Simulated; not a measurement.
Start from Ga2O3 (space group C2/m, No. 12).

```xyz
10
Lattice="6.2280 -1.5416 0.0000 6.2280 1.5416 0.0000 -1.3917 0.0000 5.7101" Properties=species:S:1:pos:R:3 pbc="T T T"
Ga     0.0138     0.0000     4.5380
Ga    11.0505     0.0000     1.1722
Ga     7.7649     0.0000     1.7940
Ga     3.2994     0.0000     3.9161
O      1.8844     0.0000     0.6233
O      9.1799     0.0000     5.0869
O      1.3782     0.0000     3.2224
O      9.6861     0.0000     2.4877
O      5.8210     0.0000     1.4658
O      5.2433     0.0000     4.2444
```

Cartesian axes are those of the cell as printed.

Calculations: plane-wave PAW DFT at the PBE level (unnamed code 420 eV), no SOC, earlier PAW set.

For the base:

The band gap is 2.01 eV.

Now apply this change: the symmetric strain tensor [-0.0195 -0.0002 -0.0022; -0.0002 0.0062 0.0104; -0.0022 0.0104 0.0048]; the atoms relax in the strained cell.

Question: What does the calculation give for the largest internal atomic displacement, energy relative to the base and band gap after the change?

Answer: The largest internal atomic displacement amounts to 0.024 Å; the energy goes up by 2.5 meV/atom; the band gap goes up by 0.07 eV, from 2.01 eV to 2.08 eV.

No phonon test of stability was made.
